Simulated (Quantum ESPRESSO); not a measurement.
## A short convergence ladder for SnO2 (Pnnm, 6 atoms in the cell)

```
CELL_PARAMETERS angstrom
      4.80236     0.00000     0.00000
      0.00000     4.88118     0.00000
      0.00000     0.00000     3.25062
ATOMIC_POSITIONS crystal
  Sn 0.50000 0.50000 0.50000
  Sn 0.00000 0.00000 0.00000
  O  0.29185 0.32104 0.00000
  O  0.70815 0.67896 0.00000
  O  0.79185 0.17896 0.50000
  O  0.20815 0.82104 0.50000
```

Base method: LDA (PZ), GBRV 1.5 ultrasoft (LDA) pseudopotentials (plane waves; Quantum ESPRESSO).

Base settings: ecutwfc = 40 Ry; ecutrho = 200 Ry; occupations = fixed; potentials = {Sn: sn_lda_v1.4.uspp.F.UPF, O: o_lda_v1.2.uspp.F.UPF}; K_POINTS = automatic 3 2 3 0 0 0; nbnd = 34; conv_thr = 1e-10 Ry.

**Zone-centre phonons against the cutoff**

In this ladder: ph.x.tr2_ph = 1e-14; ph.x.fildyn = dyn.G; ph.x.epsil = true; dynmat.x.fildyn = dyn.G; dynmat.x.asr = simple. Moved along: ecutrho.

The mesh stays at the base's coarse, Γ-centred 3 × 2 × 3, so the ladder's end is converged at best in the cutoff alone. On this mesh and in this stretched cell ε∞ comes out far too high at every cutoff: read its column for the trend with cutoff, not as the dielectric constant of SnO2.

Frequencies are those of the unrelaxed cell, without the LO-TO term of polar crystals.

Only quantities that move along the ladder and can be compared are tabulated.

| ecutwfc | highest zone-centre frequency (cm⁻¹) | lowest optical frequency (cm⁻¹) | largest Born charge (mean of the diagonal) (e) | mean ε∞ |
|---|---|---|---|---|
| 20 Ry | 605.2 | 93.8 | 2.431 | 12.449 |
| 28 Ry | 672.9 | 140.9 | 3.315 | 8.726 |
| 34 Ry | 668.7 | 139.8 | 4.106 | 8.518 |
| 40 Ry | 669.8 | 139.9 | 4.253 | 8.491 |

Coarsest ecutwfc that holds the largest Born charge (mean of the diagonal) within 0.05 e: not settled: the last two steps still differ by 0.15 e, over half the tolerance, so the ladder does not show it.

Coarsest ecutwfc that holds the highest zone-centre frequency within 10 cm⁻¹ of the last step, with all finer ones: 28 Ry; the step before is off by 65 cm⁻¹.

Coarsest ecutwfc that holds the lowest optical frequency within 2 cm⁻¹ of the last step, with all finer ones: 28 Ry; the step before is off by 46 cm⁻¹.

On the base run: the starting cell comes from a database of computed structures (which also holds hypothetical and non-ambient phases and stackings), without a prior relaxation at this level. Its lattice was rescaled by up to half a per cent. In the base run, with a pressure of about -12 GPa the cell is away from its equilibrium volume at this level.
